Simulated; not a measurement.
```yaml
crystal:
  lattice:
    - [4.34119, 0.00000, 0.00000]
    - [0.00000, 4.34119, 0.00000]
    - [0.00000, 0.00000, 33.49099]
  atoms:
    - { symbol: Ga, position: [0.00000, 0.00000, 0.99814] }
    - { symbol: As, position: [0.50000, 0.00000, 0.03826] }
    - { symbol: Ga, position: [0.50000, 0.50000, 0.07844] }
    - { symbol: As, position: [0.00000, 0.50000, 0.11877] }
    - { symbol: Ga, position: [0.00000, 0.00000, 0.15906] }
    - { symbol: As, position: [0.50000, 0.00000, 0.19934] }
    - { symbol: Ga, position: [0.50000, 0.50000, 0.23965] }
    - { symbol: As, position: [0.00000, 0.50000, 0.27993] }
    - { symbol: Ga, position: [0.00000, 0.00000, 0.32026] }
    - { symbol: As, position: [0.50000, 0.00000, 0.36053] }
    - { symbol: Ga, position: [0.50000, 0.50000, 0.40092] }
    - { symbol: As, position: [0.00000, 0.50000, 0.44085] }
    - { symbol: In, position: [0.00000, 0.00000, 0.48749] }
    - { symbol: P, position: [0.50000, 0.00000, 0.53061] }
    - { symbol: In, position: [0.50000, 0.50000, 0.57374] }
    - { symbol: P, position: [0.00000, 0.50000, 0.61676] }
    - { symbol: In, position: [0.00000, 0.00000, 0.65981] }
    - { symbol: P, position: [0.50000, 0.00000, 0.70284] }
    - { symbol: In, position: [0.50000, 0.50000, 0.74589] }
    - { symbol: P, position: [0.00000, 0.50000, 0.78891] }
    - { symbol: In, position: [0.00000, 0.00000, 0.83196] }
    - { symbol: P, position: [0.50000, 0.00000, 0.87498] }
    - { symbol: In, position: [0.50000, 0.50000, 0.91802] }
    - { symbol: P, position: [0.00000, 0.50000, 0.96130] }
```

All values below come from PBE (plane waves to 420 eV, PAW). Scalar-relativistic, without spin–orbit coupling; PBE gaps are too small against experiment. Its k-point mesh 7×7×1, Fermi–Dirac width 0.01 eV.

Problem. This cell holds two materials in layers. Name them, and give its gap.

Solution. A (001) superlattice of 6 double layers of GaAs and 6 of InP (both in the zinc blende type), in-plane lattice that of InP strained by +3 %; the cell holds Ga6As6In6P6; its two interfaces are unlike, and offsets are their mean.
The strain of bulk GaAs held on this lattice, in plane and along the normal is +6.85 %, then -6.07 % and the strain of bulk InP held on this lattice, in plane and along the normal is +3.03 %, then -3.28 %. The PBE gap of the superlattice over the mesh and listed points off it is 0.19 eV. This is an upper bound: the highest valence state found lies at a mesh point off Γ, and the band edges between the points were not searched. In bulk GaAs held at the same in-plane lattice, such a search brings the gap from 0.41 eV on the mesh to about zero.
